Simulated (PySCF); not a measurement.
PySCF 2.14.0, CAM-B3LYP/def2-svp: Au(SH)(NH3) ([NH3]->[Au][SH]), 7 atoms. The geometry is a generated start, not checked to be a minimum at this level.

```json
{
 "task": "energy and gradient",
 "method": "cam-b3lyp",
 "basis": "def2-svp",
 "mol.max_memory": "7000 MB",
 "mf.init_guess": "minao (default)",
 "mf.DIIS": "CDIIS (default)",
 "mf.diis_space": "8 (default)",
 "mf.conv_tol": "1e-09 (default)",
 "mf.grids.level": "3 (default)",
 "effective_core_potentials": "those of the basis set, past Kr",
 "basis functions (reference run)": "84",
 "grid points (reference run)": "96328"
}
```

```xyz
7

Au     0.2488     0.5931     0.3977
S      1.2138     2.1056     1.7954
H      1.9605     1.2402     2.4500
N     -0.7373    -0.8177    -0.9954
H     -1.4129    -0.3253    -1.5699
H     -1.2193    -1.5416    -0.4750
H     -0.0536    -1.2544    -1.6028
```
Charge 0, spin multiplicity 1.

The reference run uses exact four-centre integrals. One run each, on a shared machine, so no times are given.

Settings tried, all else as in the reference:
- density fitting, auxbasis = def2-universal-jfit
- density fitting, auxbasis = autoaux
- density fitting
- density fitting of J alone, exact K

Question: Sort the settings: which keep to the reference within 1.0 meV/atom in energy, 10 meV/Å in forces (largest component), and which don't?

Answer: Within it: density fitting, auxbasis = autoaux; density fitting; density fitting of J alone, exact K. Outside: density fitting, auxbasis = def2-universal-jfit.

```tsv
setting	energy against the reference	difference in forces (largest component)
density fitting, auxbasis = autoaux	−0.0024 meV/atom	0.79 meV/Å
density fitting	−0.11 meV/atom	1.4 meV/Å
density fitting of J alone, exact K	−0.23 meV/atom	1.6 meV/Å
density fitting, auxbasis = def2-universal-jfit	+2000 meV/atom	850 meV/Å
```

Total energies are compared; such shifts often cancel in part in energy differences. def2-universal-jfit is made for Coulomb alone and misses functions that exchange needs. No test of the SCF solution's stability was run. Also tried and not ranked: density fitting, auxbasis = def2-universal-jkfit (same energy as a listed run); COSX exchange (sgx_fit, pjs) with fitted J, mf.with_df.grids_level_i = 1, mf.with_df.grids_level_f = 1 (gradient came out as NaN); COSX exchange (sgx_fit, pjs) with fitted J, mf.with_df.grids_level_i = 1, mf.with_df.grids_level_f = 2 (default) (gradient came out as NaN); COSX exchange (sgx_fit, pjs) with fitted J, mf.with_df.grids_level_i = 1, mf.with_df.grids_level_f = 3 (gradient came out as NaN); COSX exchange (sgx_fit, pjs) with fitted J, mf.with_df.grids_level_i = 1, mf.with_df.grids_level_f = 4 (gradient came out as NaN). The tolerance is a choice made for this comparison.
